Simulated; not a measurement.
**A computed series for SrCl2: response to strain**

Consider SrCl2 in the fluorite structure (space group Fm-3m, No. 225).

```yaml
crystal:
  lattice:
    - [0.00000, 3.45392, 3.45392]
    - [3.45392, 0.00000, 3.45392]
    - [3.45392, 3.45392, 0.00000]
  atoms:
    - { symbol: Sr, position: [0.00000, 0.00000, 0.00000] }
    - { symbol: Cl, position: [0.25000, 0.25000, 0.25000] }
    - { symbol: Cl, position: [0.75000, 0.75000, 0.75000] }
```

Cartesian axes are those of the cell as printed.

Strains are applied to the cell and any free atomic positions relax; under biaxial strain the out-of-plane vector relaxes too.

Computed with PBEsol, spin-orbit coupling left out.

```json
[
 {"biaxial strain, plane normal [001], relaxed out of plane (%)": "0", "band gap (eV)": "5.25"},
 {"biaxial strain, plane normal [001], relaxed out of plane (%)": "0.5", "band gap (eV)": "5.19"},
 {"biaxial strain, plane normal [001], relaxed out of plane (%)": "1", "band gap (eV)": "5.13"},
 {"biaxial strain, plane normal [001], relaxed out of plane (%)": "1.5", "band gap (eV)": "5.06"},
 {"biaxial strain, plane normal [001], relaxed out of plane (%)": "2", "band gap (eV)": "4.99"},
 {"biaxial strain, plane normal [001], relaxed out of plane (%)": "2.5", "band gap (eV)": "?"},
 {"biaxial strain, plane normal [001], relaxed out of plane (%)": "3", "band gap (eV)": "4.85"}
]
```

Question: Fit E_g = E₀ + Dε (ε in %) to the rows shown and predict the withheld row.

Answer: Least squares on the printed values gives E₀ = 5.26 eV, D = -134 meV per % of strain (largest residual 0.01 eV); this predicts 4.92 eV, and the run gives 4.92 eV, in agreement.

No phonon test of stability was made.
